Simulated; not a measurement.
The starting structures come from a database of crystals and need not be the phases stable at ambient conditions.

Given:

```yaml
crystal:
  lattice:
    - [4.67575, 0.00000, 0.00000]
    - [2.29233, 4.07528, 0.00000]
    - [0.00000, 0.00000, 7.63690]
  atoms:
    - { symbol: Cd, position: [0.15153, 0.15153, 0.00017] }
    - { symbol: Cd, position: [0.84847, 0.84847, 0.50017] }
    - { symbol: Te, position: [0.81781, 0.81781, 0.12483] }
    - { symbol: Te, position: [0.18219, 0.18219, 0.62483] }
```

Space group of this cell: Cmc2_1. The cell is taken as given; by r2SCAN its mean pressure is -1.2 GPa.

Calculation: r2SCAN (plane waves, PAW).

The current runs along the normal of the first two printed vectors; no spin-orbit coupling. Scaled by the factor s: both lengths across the current (ions clamped). Meshes 8×8×4 and 8×8 across the current in all rows.

| s | mean pressure (GPa) | slowest mid-gap decay constant κ (1/Å) |
|---|---|---|
| 0.98 | 0.3 | 0.084 |
| 1.00 | -1.2 | 0.076 |
| 1.02 | -2.4 | ? |

Question: Take the slope of the slowest mid-gap decay constant κ against ln s from the two given rows, extrapolate to s = 1.02, and say what the run there gives.

Answer: Slope = (0.084 − 0.076) / ln 0.98 = -0.396 1/Å. The line gives 0.076 + (-0.396) × ln 1.02 = 0.068 1/Å. The run gives 0.069 1/Å, which agrees with the line within the rounding of the given values.
